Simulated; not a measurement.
## Relaxation of cell and atoms of Zn₃FeS₄ (R3m, 8 atoms in the cell) at several settings

```
Zn3FeS4
1.0
    1.91745     1.10704    12.56759
   -1.91745     1.10704    12.56759
    0.00000    -2.21409    12.56759
Zn Fe S
3 1 4
Direct
  0.00004   0.00004   0.00004
  0.75006   0.75006   0.75006
  0.50008   0.50008   0.50008
  0.25011   0.25011   0.25011
  0.06248   0.06248   0.06248
  0.81247   0.81247   0.81247
  0.56276   0.56276   0.56276
  0.31202   0.31202   0.31202
```
Moments meant for the start (each program seeds them in its own way; μB, in the order of the atoms Zn Zn Zn Fe S S S S): 0.0 0.0 0.0 4.0 0.0 0.0 0.0 0.0.

Base: LDA (PW92), default PAW files made with PBE. Its settings: kpoints.mp_grid.grid = 7 7 7; hamiltonian.xc = lda; hamiltonian.pseudopotentials = {kind: paw} (the program's default PAW files); magnetization.spin_polarized = true; scf.occupations.method = methfessel_paxton; scf.occupations.width = 0.0037 Ry. Starting volume 20.01 Å³ per atom; total moment of the base single point 3.88 μB per cell.

Each line gives the change from the base single point and the result:

- relax: default → cell and atoms: pressure -0.01 GPa; largest force (vector length) 0.001 eV/Å; final cell a = 12.3697 Å, b = 12.3697 Å, c = 12.3697 Å, α = 17.13°, β = 17.13°, γ = 17.13°; final volume per atom 17.90 Å³; relaxation steps 8; final total moment 2.86 μB per cell; free energy against the base single point -43.2 meV/atom.
- hamiltonian.xc: lda → pbesol; relax: default → cell and atoms [DFT, PBEsol, plane waves, default PAW files made with PBE]: pressure 0.02 GPa; largest force (vector length) 0.009 eV/Å; final cell a = b = c = 12.559 Å, α = β = γ = 17.18°; final volume per atom 18.86 Å³; relaxation steps 6; final total moment 3.67 μB per cell.

The starting cell comes from a database of computed structures (which also holds hypothetical and non-ambient phases and stackings), without a prior relaxation at this level. With one magnetic atom in the cell only a parallel order is possible. The LDA relaxation ends in a state of clearly lower moment than its start, so its volume and energy changes include this change of magnetic state; other moments were not compared at the final cells. The program's pressure includes its estimate of the finite-basis (Pulay) stress.

Left out of this page: 1 run of the series outside the window shown, repeating another row's setting, or not comparable.

Keys are those of the program.
